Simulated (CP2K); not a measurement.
CP2K is run on a (100) slab of Ba3Y (cut from a parent of space group no. 194; 8 atoms in the cell), and the run fails. The aim is a self-consistent single point with DFT PBE, GPW, DZVP-MOLOPT-SR-GTH basis, GTH-PBE potentials (GTH_POTENTIALS).

Cell that was meant: a = 6.7362 Å, b = 8.4442 Å, c = 21.0348 Å, α = 90.00°, β = 90.00°, γ = 90.00°.

Part of the input:

```
  STRESS_TENSOR ANALYTICAL
  &DFT
    BASIS_SET_FILE_NAME BASIS_MOLOPT
    POTENTIAL_FILE_NAME PBE_GTH_POTENTIALS
    &QS
      METHOD GPW
      EPS_DEFAULT 1E-11
```

Log, with long lists cut:

```
 GLOBAL| Method name                                                        CP2K
 GLOBAL| Project name                                                       calc
 GLOBAL| Run type                                                   ENERGY_FORCE

 CELL| Volume [angstrom^3]:                                          1196.495213
 CELL| Vector a [angstrom]:       6.736     0.000     0.000   |a| =     6.736170
 CELL| Vector b [angstrom]:       0.000     8.444     0.000   |b| =     8.444220
 CELL| Vector c [angstrom]:       0.000     0.000    21.035   |c| =    21.034800
 CELL| Angle (b,c), alpha [degree]:                                    90.000000
 CELL| Angle (a,c), beta  [degree]:                                    90.000000
 CELL| Angle (a,b), gamma [degree]:                                    90.000000
 CELL| Numerically orthorhombic:                                             YES
 CELL| Periodicity                                                           XYZ

 *******************************************************************************
 *   ___                                                                       *
 *  /   \                                                                      *
 * [ABORT]   The specified OLD file <PBE_GTH_POTENTIALS> cannot be opened. It  *
 *  \___/                  does not exist. *
 *  O/|
 * /| |
 * / \                                                   common/cp_files.F:406 *
 *******************************************************************************

 ===== Routine Calling Stack =====

            3 read_qs_kind
            2 create_qs_kind_set
            1 CP2K
Abort(1) on node 0 (rank 0 in comm 0): application called MPI_Abort(MPI_COMM_WORLD, 1) - process 0
```

Q: From the messages shown, name the fault and mend the input.

A: The fault is a potential or basis that cannot be found. The input names a file or set that is not where the program looks, or that does not exist under that name. To fix it, correct the name or place the file. The program stopped before any SCF iteration.

An input that runs soundly differs in these lines (not the only fix; some lines may just follow from the change or write a value another way):
```diff
-    POTENTIAL_FILE_NAME PBE_GTH_POTENTIALS
+    POTENTIAL_FILE_NAME GTH_POTENTIALS
```

With that input, the run converged in 31 iterations: free energy E − TS -6237.6009 eV; Fermi level (on the code's own zero) 0.59 eV; pressure averaged over the cell with its vacuum 0.07 GPa; largest force (vector length) 0.585 eV/Å (DFT PBE, GPW, DZVP-MOLOPT-SR-GTH basis, GTH-PBE potentials (GTH_POTENTIALS)).

On the sound input: the starting cell comes from a database of computed structures (which also holds hypothetical and non-ambient phases and stackings), without a prior relaxation at this level. The slab is cut from that crystal, and its faces are unrelaxed. Values carry the incompleteness of an atom-centred basis.
